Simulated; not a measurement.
A self-consistent single point of ZnGa2O4 (Fd-3m, 14 atoms in the cell) with the unnamed code.

Method of the run: HSE06, PAW files made with PBE (plane waves; the unnamed code).

```xyz
14
Lattice="0.0000 4.0969 4.0969 4.0969 0.0000 4.0969 4.0969 4.0969 0.0000" Properties=species:S:1:pos:R:3 pbc="T T T"
Zn     4.0969     4.0969     4.0969
Zn     6.1454     6.1454     6.1454
Ga     3.0727     3.0727     1.0242
Ga     3.0727     1.0242     3.0727
Ga     1.0242     1.0242     1.0242
Ga     1.0242     3.0727     3.0727
O      5.0269     7.2640     5.0269
O      2.9784     2.9784     2.9784
O      7.2640     5.0269     5.0269
O      5.2155     5.2155     2.9784
O      5.0269     5.0269     7.2640
O      2.9784     5.2155     5.2155
O      7.2640     7.2640     7.2640
O      5.2155     2.9784     5.2155
```

Reference input (self-consistent single point, DFT, HSE06, plane waves, PAW files made with PBE): basis.ecutwfc = 30.9 Ry; kpoints.mp_grid.grid = 3 3 3; hamiltonian.xc = hse06; hamiltonian.pseudopotentials = {kind: paw} (the program's default PAW files); scf.occupations.method = gaussian; scf.occupations.width = 0.0007 Ry. This run's input differs from it in these lines:

```diff
@@ -30,2 +30,3 @@
   occupations: { method: gaussian, width: 0.0007 Ry }
+  exx: { singularity: gygi_baldereschi }
 output:
```

Output, abridged:

```
   [... inner SCF lines left out ...]
SCF 1 stopped early in 6 iterations: F = -26313.772118 eV  dr2 = 1.28e-4
Functional: x = pbe(κ = 0.804, μ = 0.2195149727645171) + 0.25 (exact − pbe) at short range (hse, ω = 0.20786987370883472 Å⁻¹), c = pbe(β = 0.06672455060314922); HSE06 as pw.x's `hse` composes it (authors' and Libxc's form: `xc: wpbeh`)
Exchange kernel: α = 0.2500, screened, ω = 0.2079 Å⁻¹, Gygi–Baldereschi correction, v(0) = 1046.9176 eV·Å³, q-mesh 3×3×3, nearest image of the exchange supercell L = 17.38 Å, pair-density grid 24×24×24, without the augmentation charges, whose [...]
   [... lines left out ...]
hybrid outer 2: dexx = +5.294e-6 eV, tail = 1.61e-7 eV, Δε = 5.21e-3 eV (about 1.37e-4 eV left of the loop's levels), ΔF = 1.22e-3 eV/Å (tail 4.52e-4)
Exchange kernel: α = 0.2500, screened, ω = 0.2079 Å⁻¹, Gygi–Baldereschi correction, v(0) = 1046.9176 eV·Å³, q-mesh 3×3×3, nearest image of the exchange supercell L = 17.38 Å, pair-density grid 24×24×24, without the augmentation charges, whose [...]
SCF 4 converged in 2 iterations: F = -26315.329343 eV  dr2 = 7.90e-10
hybrid outer 3: dexx = +4.522e-9 eV, tail = 2.03e-9 eV, Δε = 1.16e-4 eV (about 1.51e-5 eV left of the loop's levels), ΔF = 1.81e-5 eV/Å (tail 4.48e-5)
hybrid SCF converged: 3 outer / 13 inner (+6 warm-up), last move |dexx| = 4.52e-9 eV, tail = 2.03e-9 eV
Stability not checked (fock_operator)
Free energy (F): -26315.329343 eV
Frozen-core exchange: fock
Internal energy: -26315.329343 eV  (E = F + TS)
E sigma→0 (E₀):  -26315.329343 eV
Fermi energy:    10.143526 eV
--- Forces (eV/Å), atoms counted from 1 ---
  atom   1  Zn    -0.00000000     0.00000000     0.00000000
  atom   2  Zn     0.00000000    -0.00000000     0.00000000
  atom   3  Ga    -0.00000000    -0.00000000     0.00000000
  atom   4  Ga     0.00000000    -0.00000000    -0.00000000
   [... lines left out ...]
  atom  14  O     -0.07242938     0.07242938    -0.07242938
--- Stress (GPa, compression-positive) ---
       11.642022      -0.000000      -0.000000
       -0.000000      11.642022      -0.000000
        0.000000      -0.000000      11.642022
  P = ⅓ Tr σ = 11.6420 GPa (116.420 kbar)
  The stress holds the Pulay correction. Without it, at fixed plane waves, as pw.x and ABINIT print it: P = 11.1743 GPa
```

The run converged, with 19 iterations in all over 4 SCF loops. Against the reference run the pressure stays at 11.64 GPa, the largest force stays at 0.125 eV/Å and the gap on the mesh hardly changes (4.827 to 4.828 eV).

The starting cell comes from a database of computed structures (which also holds hypothetical and non-ambient phases and stackings), without a prior relaxation at this level. Its lattice was rescaled by a random factor within 2.5 % of one. With a pressure of about 12 GPa the cell is away from its equilibrium volume at this level. The unnamed code's pressure includes its estimate of the finite-basis (Pulay) stress.

Cost on one core of a shared machine: roughly 50 s.

Keys are those of the unnamed code.
